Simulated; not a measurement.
Starting geometry of a relaxation of a model of amorphous Hf18O38Ce, as a machine-learned potential (CHGNet) left it. It is a model cell: composition and starting density were chosen by hand, and all elements were melted together.

```xyz
57
Lattice="9.0549 0.0000 0.0000 0.0000 9.0549 0.0000 0.0000 0.0000 9.0549" Properties=species:S:1:pos:R:3 pbc="T T T"
Hf     1.9431     5.1819     0.3276
Hf     5.9343     5.0776     4.7852
Hf     0.5511     8.3688     5.5046
Hf     1.3914     2.9025     3.4425
Hf     2.6400     6.8356     3.6153
Hf     5.6381     4.4363     7.9162
Hf     3.6176     7.6222     6.6284
Hf     5.7818     1.2875     8.5192
Hf     4.5087     0.4515     3.1405
Hf     8.1526     7.4334     8.7103
Hf     2.5362     8.4856     0.6469
Hf     5.6264     6.3224     1.5240
Hf     4.4263     3.4721     2.4057
Hf     8.3873     9.0456     2.4637
Hf     2.5865     1.9954     7.2132
Hf     7.2050     1.9963     5.0791
Hf     8.5506     5.5713     2.9931
Hf     8.9962     2.6641     0.0894
O      6.6050     0.5763     3.5129
O      4.4827     4.8059     0.6609
O      7.7094     6.0138     4.8183
O      2.4826     3.6653     1.8345
O      8.3165     8.1358     6.8976
O      1.9779     6.7846     5.6320
O      7.2514     0.2573     0.3619
O      6.4581     6.1993     8.7203
O      3.3379     2.0918     3.5657
O      2.1821     0.1998     6.2552
O      1.7140     1.2307     8.8647
O      1.8797     3.0360     5.5271
O      4.1577     8.0680     4.6337
O      2.1912     6.5408     1.7049
O      6.5494     4.8945     2.6635
O      8.9702     0.8971     4.4164
O      5.6255     3.1104     4.2238
O      0.1463     1.8038     1.9703
O      6.3023     1.1637     6.5949
O      4.3711     2.8502     7.6855
O      6.8424     4.0512     6.3191
O      4.8981     1.7833     1.4467
O      4.2633     5.5285     3.4103
O      0.3909     7.5365     3.5697
O      0.2941     5.8554     8.1267
O      4.6333     8.0142     1.6548
O      0.1135     4.4290     1.2318
O      1.6307     3.6271     8.1084
O      2.5791     8.8307     2.6740
O      4.8208     5.8207     6.4095
O      7.5416     7.1132     1.8746
O      4.0750     0.0879     8.0594
O      0.5205     8.2550     0.8108
O      2.8273     6.8539     8.3464
O      1.3340     5.0141     3.7917
O      6.9041     3.0666     8.8969
O      8.8043     2.4577     7.0166
O      8.4993     3.5117     4.2043
Ce     0.2684     4.4510     6.2116
```

Calculation: PBE, scalar-relativistic without spin-orbit coupling (plane waves to 420 eV, PAW). Sampling: the zone centre alone; Fermi-Dirac width 0.01 eV; collinear spin, started from moments on atoms; no Hubbard U, moments started parallel, and no other order was tried (the moments died out). The cell may change its volume and shape.

Cut-offs for bonds: Hf-Hf 3.34 Å, Hf-O 2.58 Å, Hf-Ce 3.92 Å, O-O 1.58 Å, O-Ce 2.97 Å, Ce-Ce 4.49 Å. Two cations that share two anions don't count as bonded, nor two that share one unless they lie closer than Hf-Hf 3.25 Å, Hf-Ce 3.81 Å, Ce-Ce 4.37 Å.

Problem. What does the relaxation do?

Solution. The energy falls by 8 meV/atom in 12 steps, and the largest force component goes from 0.40 to 0.015 eV/Å. The calculation finished and met its thresholds. The volume changes by -1.8 %, to 729.2 Å³ (the energy change holds a step of up to some meV/atom where a fresh plane-wave basis is taken at the new cell). Stress components of up to 0.0 GPa stay. Mean coordination at one set of cut-offs (metal atoms count anions alone where O, N, F or Cl are present): Hf 6.28 to 6.33, O 3.21 to 3.24, Ce 9.00 to 9.00.

Problem. Which 6 atoms move most, and how (Å, apart from the cell's own change and a common shift)?

Solution. 
```tsv
atom	dx	dy	dz
Hf16	0.07	0.03	0.17
O23	-0.12	0.09	0.01
O25	0.09	0.11	0.03
O37	-0.14	-0.03	-0.01
O26	-0.11	0.07	-0.05
Hf3	-0.09	-0.09	0.02
```
